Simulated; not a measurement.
**Element substitutions in CuI**

Take CuI in the zinc blende structure (space group F-43m, No. 216) as the base.

```yaml
crystal:
  lattice:
    - [0.00000, 3.03967, 3.03967]
    - [3.03967, 0.00000, 3.03967]
    - [3.03967, 3.03967, 0.00000]
  atoms:
    - { symbol: I, position: [0.75000, 0.75000, 0.75000] }
    - { symbol: Cu, position: [0.00000, 0.00000, 0.00000] }
```

Each row replaces one element on all its sites; cell and atoms are relaxed.

Calculations: Kohn–Sham DFT with the PBE functional, run with PAW and 420 eV plane waves, spin-orbit coupling left out.

Q: Only one of these keeps a band gap. Which?
(A) Cu → B
(B) I → Sb
(C) Cu → Te

A: A, Cu → B. Computed: I → Sb: zero; Cu → Te: zero; Cu → B: 0.41 eV

With I present, leaving out spin-orbit coupling can change the band edges. No phonon test of stability was made. As relaxed here, CuSb, TeI and BI are hypothetical phases, not in the database extracts checked. The final runs are not spin-polarised. An odd electron count without spin: TeI.
